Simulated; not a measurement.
Zinc-blende SiC (3C) under load (space group Imm2), PBEsol with spin-orbit coupling, rigid bands. Condition of this run: uniaxial stress along [110] of 2 GPa (compression positive) (the target of the relaxation). Band gap 1.20 eV, N_c = 1.09e19 cm⁻³ and N_v = 6.72e19 cm⁻³ at 300 K, conductivity masses along z (a = (0.00, 2.17, 2.18) Å; b = (2.17, 0.00, 2.18) Å; c = (2.17, 2.17, 0.00) Å) of 0.251 mₑ (electrons) and 0.727 mₑ (holes). Take k_BT = 0.02585 eV.

Task: What built-in voltage has an abrupt junction with N_A = 1e16 and N_D = 1e18 cm⁻³, all dopants ionised?

Result: V_bi = E_g/e − (k_BT/e) ln(N_c N_v/(N_A N_D)) = 1.20 − 0.02585 × 11.20 = 0.91 V, for the computed gap. PBEsol underestimates the gap, so a real junction has a higher built-in voltage.

Task: What thermal injection velocity √(2k_BT/πm) limits a ballistic channel along the direction named?

Result: 1.07e7 cm/s for electrons and 6.31e6 cm/s for holes, a ratio of √(m_h/m_e) = 1.70, for dilute carriers.

Task: A film of it is 8 nm thick, with its normal along the direction named. Estimate the confinement energies in an infinite well.

Result: ħ²π²/(2m t²) = 0.376 eV·nm²/(m/mₑ × t²) gives 23.4 meV for electrons and 8.08 meV for holes, so the gap would widen to about 1.23 eV. Finite barriers and nonparabolic bands lower this, and each valley or band has its own mass along the normal, not this average. The lowest level depends on these masses and on how far the stress splits the band edges.

Rigid bands with the computed gap; masses take one relaxation time for all states.
